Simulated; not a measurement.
# Fermi-surface data of CoPdO2 (R-3m)

Consider the following.

```
CoPdO2
1.0
    1.40754     0.81264     5.88004
   -1.40754     0.81264     5.88004
    0.00000    -1.62529     5.88004
Co Pd O
1 1 2
Direct
  0.50000   0.50000   0.50000
  0.00000   0.00000   0.00000
  0.88739   0.88739   0.88739
  0.11261   0.11261   0.11261
```

The numbers are results of PBEsol, rigid bands (plane waves, PAW, scalar-relativistic), not measurements. How the cell was made: cell and atoms relaxed with PBEsol.

- density of states at the Fermi level = 0.623 states/(eV·cell), both spins
- bare Sommerfeld coefficient = 0.37 mJ/(mol of atoms·K²)
- Drude plasma energy = 4.3 (x), 4.3 (y), 0.40 (z) eV
- root-mean-square Fermi velocity = 5.6e5 m/s
- resistivity times τ = 26 (x), 26 (y), 3100 (z) ×10⁻²² Ω·m·s

A metal at this level (no band gap); rigid bands, thermally averaged at 300 K, both spins. Spin-orbit coupling is left out. τ is one relaxation time for all states.

This is the delafossite PdCoO2, a known layered metal, in its computed structure. Treated as nonmagnetic (a ferromagnetic start lost its moment, other orders weren't tried): CoPdO2 (R-3m).
